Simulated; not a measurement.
Hypothetical P3_121 InSb, response to strain

Base system: InSb (space group P3_121, No. 152; a hypothetical phase, not in the database extracts checked).

```
CELL_PARAMETERS angstrom
      4.69931     0.00000     0.00000
     -2.34966     4.06972     0.00000
      0.00000     0.00000    10.24031
ATOMIC_POSITIONS crystal
  In 0.00000 0.49440 0.16667
  In 0.50560 0.50560 0.50000
  In 0.49440 0.00000 0.83333
  Sb 0.00000 0.49665 0.66667
  Sb 0.50335 0.50335 0.00000
  Sb 0.49665 0.00000 0.33333
```

Cartesian axes are those of the cell as printed.

Strains are applied to the cell and any free atomic positions relax; under stress the whole cell relaxes.

Computed with PBE/PAW, no spin-orbit coupling.

Notes on the quantities. energy relative to the base: free energy F.

```tsv
variant	energy relative to the base	shortest interatomic distance
base	0 meV/atom	2.900 Å
isotropic strain −5.07 %	+47 meV/atom	3.042 Å
isotropic strain +1.07 %	+4.0 meV/atom	2.935 Å
uniaxial stress, 3 GPa compression along z	+25 meV/atom	2.883 Å
```

Without a gap, meshes like the base's 12×12×5 leave anisotropic stresses uncertain by several tenths of a GPa, and small strain energies with them. Beyond what the load breaks, stability against distortions was not tested. All final runs are without spin polarisation. Under isotropic strain −5.07 % atoms moved by over 0.3 Å and the crystal changed to another structure (R-3m, with six neighbours per atom in place of four), so the response is not a plain elastic one and the shortest distance grows despite the compression.
